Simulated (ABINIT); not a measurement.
# Several settings converged on HfO2 (I4mm, 3 atoms in the cell)

```
CELL_PARAMETERS angstrom
      0.00000     2.53238     2.53238
      2.53238     0.00000     2.53238
      2.53238     2.53238     0.00000
ATOMIC_POSITIONS crystal
  Hf 0.00987 0.00987 0.99013
  O  0.25000 0.25000 0.25000
  O  0.75000 0.75000 0.75000
```

Base method: PBE, norm-conserving pseudopotentials (PseudoDojo nc-sr-05 PBE standard) (plane waves; ABINIT).

Base settings: pseudos = [Hf.upf, O.upf]; ecut = 42 Ha; occopt = 3; tsmear = 0.00073499 Ha; ngkpt = 4 4 4; nshiftk = 1; shiftk = 0 0 0; potentials = PseudoDojo nc-sr-05 PBE standard; nband = 17; kptopt = 1.

The count of work is k-points × plane waves × bands × iterations; it is no time. 

**The k-point mesh**

Only quantities that move along the ladder and can be compared are tabulated.

```csv
ngkpt,free energy less the last step's (meV/atom),pressure (GPa),largest difference of a force vector from the last step's (eV/Å),gap on the mesh (eV),count of work / last
2 2 2,169.39,6.59,0.323,3.662,0.0076
4 4 4,0.26,2.61,0.002,3.848,0.045
5 5 5,0.00,2.62,0.000,4.141,0.062
7 7 7,0.00,2.62,0.000,4.034,0.14
9 9 9,0.00,2.62,0.000,3.961,0.26
10 10 10,0.00,2.62,0.000,3.848,0.35
12 12 12,0.00,2.62,0.000,3.848,0.57
15 15 15,0.00,2.62,0.000,3.888,1.0
```

Coarsest ngkpt that holds the free energy within 5 meV/atom of the last step, with all finer ones: 4 4 4, at 0.045 of the last step's count of work; the step before is off by 170 meV/atom.

Coarsest ngkpt that holds the forces within 0.01 eV/Å of the last step, with all finer ones: 4 4 4, at 0.045 of the last step's count of work; the step before is off by 0.32 eV/Å.

The gap on the mesh jumps up and down from mesh to mesh; it is no smooth measure of convergence.

**The SCF threshold**

In this ladder: tolvrs = default.

The mesh stays at the base's, so the ladder's end is converged at best in this setting alone.

Only quantities that move along the ladder and can be compared are tabulated.

```tsv
toldfe	pressure (GPa)	count of work / last
0.0037 Ha	2.99	0.29
3.7e-05 Ha	2.62	0.38
3.7e-07 Ha	2.62	0.43
3.7e-09 Ha	2.62	0.43
3.7e-12 Ha	2.61	0.57
3.7e-14 Ha	2.61	1.0
```

Coarsest toldfe that holds the pressure within 0.2 GPa of the last step, with all finer ones: 3.7e-05 Ha, at 0.38 of the last step's count of work; the step before is off by 0.38 GPa.

On the base run: the starting cell has typed, rounded lattice constants, without a prior relaxation at this level. Its lattice was rescaled by up to half a per cent. One atom was moved a little off its site on purpose. Spin-orbit coupling is off.
